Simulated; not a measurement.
Start of a relaxation of WS2 on BP-ML (WS2 trigonal-prismatic (1H); BP-ML is planar boron phosphide; with B/P of the lower layer towards S of the upper; BP-ML a predicted or substrate-bound sheet, here free; layers strained to one cell):

```xyz
5
Lattice="3.2058 0.0000 0.0000 -1.6029 2.7763 0.0000 0.0000 0.0000 24.4900" Properties=species:S:1:pos:R:3 pbc="T T T"
B      0.0000     1.8509     9.0000
P      1.6029     0.9254     9.0000
S      0.0000     0.0000    12.3500
W      1.6029     0.9254    13.9200
S      0.0000     0.0000    15.4900
```

Computed with PBE (plane waves to 420 eV, PAW). Scalar-relativistic, without spin–orbit coupling. Its k-point mesh 12×12×1, Fermi–Dirac width 0.01 eV. A dipole correction is on.

Without a dispersion term the force test is met over a range of spacings. Held fixed: the whole cell; free forces relaxed under 0.012 eV/Å.

What does it relax into, and how much energy is released?

The energy falls by 0.028 eV, and the end has space group P3m1, which the start had and the run cannot lower; the largest move of an atom within the cell is 0.513 Å (B1).

```xyz
5
Lattice="3.2058 0.0000 0.0000 -1.6029 2.7763 0.0000 0.0000 0.0000 24.4900" Properties=species:S:1:pos:R:3 pbc="T T T"
B      0.0000     1.8509     8.4870
P      1.6029     0.9254     8.4887
S      0.0000     0.0000    12.6966
W      1.6029     0.9254    14.2615
S      0.0000     0.0000    15.8262
```
